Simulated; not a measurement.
CoSi (1 1 1) on wurtzite AlN (0 0 1) (film strained to the substrate, started from cuts of the bulks and a machine-learned relaxation; slabs Al24N24 and Co16Si16, both stoichiometric)

A periodic stack without vacuum, CoSi (1 1 1) on wurtzite AlN (0 0 1) (film strained to the substrate, started from cuts of the bulks and a machine-learned relaxation; slabs Al24N24 and Co16Si16, both stoichiometric): substrate slab Al24N24, film Co16Si16, surface cells [[0, 2], [-2, 0]] and [[0, -1], [1, -1]], film strained by -0.1 and -0.1 %, outermost planes N/Al and CoSi/Si as cut, which need not be the usual terminations.

The start was prepared with a machine-learned potential, and the result is one local minimum, with the in-plane cell held and forces under 0.04 eV/Å; the film can end far from its bulk form.

All values below come from PBE (plane waves to 420 eV, PAW). Spin–orbit coupling is left out; the runs are not spin-polarised; PBE gaps are too small against experiment. Its k-point mesh 5×5×1, Fermi–Dirac width 0.05 eV.

```
Item                                                                                                                     Result
--------------------------------------------------------------------------------  ---------------------------------------------
interface area                                                                                                          33.9 Å²
period                                                                                                                  26.57 Å
heights between the nearest atoms of the two slabs at the two interfaces                                        1.56 and 1.78 Å
Al–Co contacts across the interfaces within 1.22 times the sum of covalent radii                                 6, mean 2.64 Å
N–Si contacts across the interfaces within 1.22 times the sum of covalent radii                                  3, mean 1.81 Å
Al–Si contacts across the interfaces within 1.22 times the sum of covalent radii                                 1, mean 2.36 Å
Co–N contacts across the interfaces within 1.22 times the sum of covalent radii                                  1, mean 2.16 Å
estimate of the barrier                                                           withheld, since the two interfaces are unlike
```

```yaml
crystal:
  lattice:
    - [6.26021, 0.00023, -0.06596]
    - [3.13057, 5.42152, 0.02941]
    - [0.24401, -0.59806, 26.55917]
  atoms:
    - { symbol: Al, position: [0.14135, 0.14853, 0.06098] }
    - { symbol: Al, position: [0.64933, 0.15717, 0.06133] }
    - { symbol: Al, position: [0.16547, 0.64942, 0.06093] }
    - { symbol: Al, position: [0.64067, 0.67383, 0.06097] }
    - { symbol: Al, position: [0.31249, 0.32663, 0.15591] }
    - { symbol: Al, position: [0.81183, 0.33280, 0.15590] }
    - { symbol: Al, position: [0.31420, 0.82864, 0.15298] }
    - { symbol: Al, position: [0.81802, 0.82720, 0.15595] }
    - { symbol: N, position: [0.14118, 0.16590, 0.13317] }
    - { symbol: N, position: [0.64793, 0.16092, 0.13264] }
    - { symbol: N, position: [0.14965, 0.65422, 0.13316] }
    - { symbol: N, position: [0.65287, 0.66288, 0.13318] }
    - { symbol: N, position: [0.31777, 0.30464, 0.03770] }
    - { symbol: N, position: [0.79854, 0.33924, 0.03780] }
    - { symbol: N, position: [0.31624, 0.82286, 0.04464] }
    - { symbol: N, position: [0.83279, 0.82413, 0.03765] }
    - { symbol: Al, position: [0.14567, 0.16562, 0.24952] }
    - { symbol: Al, position: [0.64572, 0.16704, 0.24981] }
    - { symbol: Al, position: [0.14722, 0.66697, 0.24960] }
    - { symbol: Al, position: [0.64430, 0.66841, 0.24958] }
    - { symbol: Al, position: [0.31237, 0.33743, 0.34390] }
    - { symbol: Al, position: [0.81001, 0.33729, 0.34392] }
    - { symbol: Al, position: [0.31051, 0.83892, 0.34447] }
    - { symbol: Al, position: [0.80964, 0.84027, 0.34390] }
    - { symbol: N, position: [0.14449, 0.17027, 0.32179] }
    - { symbol: N, position: [0.64441, 0.17060, 0.32133] }
    - { symbol: N, position: [0.14481, 0.67080, 0.32193] }
    - { symbol: N, position: [0.64396, 0.67087, 0.32191] }
    - { symbol: N, position: [0.31324, 0.33127, 0.22765] }
    - { symbol: N, position: [0.81151, 0.33344, 0.22764] }
    - { symbol: N, position: [0.31288, 0.83240, 0.22632] }
    - { symbol: N, position: [0.81377, 0.83286, 0.22769] }
    - { symbol: Al, position: [0.14038, 0.18192, 0.43802] }
    - { symbol: Al, position: [0.64185, 0.17675, 0.44113] }
    - { symbol: Al, position: [0.13958, 0.67483, 0.43735] }
    - { symbol: Al, position: [0.64688, 0.67278, 0.43740] }
    - { symbol: Al, position: [0.29395, 0.35934, 0.53822] }
    - { symbol: Al, position: [0.81604, 0.35049, 0.53815] }
    - { symbol: Al, position: [0.30646, 0.84997, 0.52398] }
    - { symbol: Al, position: [0.81245, 0.83281, 0.53550] }
    - { symbol: N, position: [0.14042, 0.18753, 0.50958] }
    - { symbol: N, position: [0.64061, 0.18025, 0.51553] }
    - { symbol: N, position: [0.13606, 0.67942, 0.50842] }
    - { symbol: N, position: [0.64721, 0.67269, 0.50870] }
    - { symbol: N, position: [0.31280, 0.34070, 0.41585] }
    - { symbol: N, position: [0.80851, 0.33907, 0.41590] }
    - { symbol: N, position: [0.30911, 0.84289, 0.41701] }
    - { symbol: N, position: [0.80678, 0.84547, 0.41587] }
    - { symbol: Co, position: [0.21537, 0.49523, 0.63653] }
    - { symbol: Co, position: [0.01821, 0.20928, 0.63565] }
    - { symbol: Co, position: [0.73265, 0.69180, 0.63457] }
    - { symbol: Co, position: [0.64485, 0.16230, 0.59687] }
    - { symbol: Si, position: [0.43050, 0.08879, 0.65909] }
    - { symbol: Si, position: [0.61162, 0.40562, 0.66331] }
    - { symbol: Si, position: [0.92052, 0.91189, 0.65821] }
    - { symbol: Si, position: [0.32688, 0.78156, 0.61155] }
    - { symbol: Co, position: [0.88952, 0.15979, 0.73119] }
    - { symbol: Co, position: [0.67303, 0.88076, 0.73063] }
    - { symbol: Co, position: [0.39256, 0.37708, 0.73199] }
    - { symbol: Co, position: [0.31854, 0.80501, 0.69404] }
    - { symbol: Si, position: [0.08578, 0.76466, 0.76026] }
    - { symbol: Si, position: [0.27553, 0.08109, 0.76045] }
    - { symbol: Si, position: [0.59110, 0.57740, 0.76073] }
    - { symbol: Si, position: [0.98561, 0.47068, 0.69990] }
    - { symbol: Co, position: [0.55833, 0.83805, 0.82720] }
    - { symbol: Co, position: [0.34371, 0.54257, 0.82727] }
    - { symbol: Co, position: [0.04765, 0.05289, 0.82738] }
    - { symbol: Co, position: [0.98358, 0.47548, 0.78544] }
    - { symbol: Si, position: [0.74537, 0.42262, 0.85694] }
    - { symbol: Si, position: [0.92580, 0.77377, 0.85653] }
    - { symbol: Si, position: [0.27831, 0.24157, 0.85649] }
    - { symbol: Si, position: [0.65100, 0.14212, 0.79857] }
    - { symbol: Co, position: [0.19489, 0.54663, 0.91797] }
    - { symbol: Co, position: [0.04836, 0.20666, 0.91823] }
    - { symbol: Co, position: [0.70574, 0.69707, 0.91818] }
    - { symbol: Co, position: [0.65153, 0.15157, 0.92137] }
    - { symbol: Si, position: [0.32147, 0.24470, 0.97069] }
    - { symbol: Si, position: [0.74224, 0.39121, 0.97082] }
    - { symbol: Si, position: [0.88721, 0.82363, 0.97055] }
    - { symbol: Si, position: [0.31581, 0.81494, 0.89757] }
```
